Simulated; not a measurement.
The starting structures come from a database of crystals and need not be the phases stable at ambient conditions.

 Where the default PAW files enter, the runs use the earlier of the program's two default sets.

Given:

```
CELL_PARAMETERS angstrom
      5.35089     0.00000     0.00000
      2.67544     4.63401     0.00000
      2.67545     1.54467     4.74148
ATOMIC_POSITIONS crystal
  Zn 0.28407 0.28407 0.14779
  Zn 0.78407 0.78407 0.64779
  Sn 0.00184 0.00184 0.99448
  Sn 0.50184 0.50184 0.49448
  O  0.60710 0.21281 0.28732
  O  0.21281 0.89277 0.28732
  O  0.89277 0.60710 0.28732
  O  0.39277 0.71281 0.78732
  O  0.10710 0.39277 0.78732
  O  0.71281 0.10710 0.78732
```

Space group of this cell: R3c. The cell is taken as given; by PBEsol its mean pressure is -7.1 GPa.

Computed with PBEsol (plane waves, PAW).

The current runs along the normal of the first two printed vectors; no spin-orbit coupling. Scaled by the factor s: the length along the current (ions clamped). Meshes 8×8×8 and 12×12 across the current in all rows.

```tsv
s	mean pressure (GPa)	slowest mid-gap decay constant κ (1/Å)
0.97	-2.6	0.134
1.00	-7.1	0.119
1.03	-10.9	?
```

Task: Take the slope of the slowest mid-gap decay constant κ against ln s from the two given rows, extrapolate to s = 1.03, and say what the run there gives.

Result: Slope = (0.134 − 0.119) / ln 0.97 = -0.492 1/Å. The line gives 0.119 + (-0.492) × ln 1.03 = 0.104 1/Å. The run gives 0.102 1/Å, 0.002 1/Å under the line, 17 % of the predicted step.
